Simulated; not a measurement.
Cubic perovskite SrVO3, treated with PBEsol (plane waves, PAW).

Numerical settings: plane-wave cutoff 520 eV, 14×14×14 k mesh, Fermi–Dirac smearing 0.05 eV, no spin polarisation, scalar-relativistic PAW data made under PBE.

A third-order Birch–Murnaghan fit to the energies gives V0 = 11.058 Å³/atom, B0 = 200 GPa, B′ = 4.4.

| V (Å³/atom) | P (GPa) |
|---|---|
| 10.395 | 14.20 |
| 10.616 | 8.94 |
| 10.837 | 4.23 |
| 11.058 | 0.00 |
| 11.279 | … |
| 11.501 | -7.19 |
| 11.722 | … |

**Question.** Estimate the withheld pressures from this fit; the answers are the runs' own values.

**Answer.** 
- 11.279, P (GPa): -3.79
- 11.722, P (GPa): -10.24

The formula P = (3/2) B0 (x^(7/3) − x^(5/3)) [1 + (3/4)(B′ − 4)(x^(2/3) − 1)] with x = V0/V meets the computed pressures within 0.03 GPa when these rounded values are put in.

Measured, for comparison: equilibrium volume per atom 11.34 Å³/atom (temperature not stated, not corrected to a static lattice; as tabulated in Marks et al. (2021), arXiv:2103.05797). Computed less measured: equilibrium volume per atom -2.5 %.

Note: the relaxation could not lower the start's symmetry, so the cell can be a saddle point above a distorted one.

Static lattice: no zero-point or thermal effects.
